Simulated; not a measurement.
Consider Li₃Bi (space group Fm-3m, No. 225; a = 6.6526 Å; a cell from a computed database, its experimental status unchecked). Axes: x, y, z lie along the cube axes.

One thing is altered: uniaxial strain ε_zz = −1.02 %, all other strain components held at zero, atoms relaxed at fixed cell.

Levels (PAW): PBEsol (420 eV, no spin-orbit coupling); r2SCAN (500 eV, without spin-orbit coupling); HSE06 (420 eV, without spin-orbit coupling).

At the geometry relaxed with PBEsol, these levels gave the following band gaps, in shuffled order: (a) 0.74 eV, (b) 0.79 eV, (c) 0.37 eV.

Problem. Match each gap to its level.

Solution. (a) r2SCAN; (b) HSE06; (c) PBEsol.

Single points use the geometry relaxed with PBEsol. HSE06 gaps are upper bounds (no full band path). With Bi present, leaving out spin-orbit coupling can change the band edges. Whether these cells are dynamically stable was not tested.
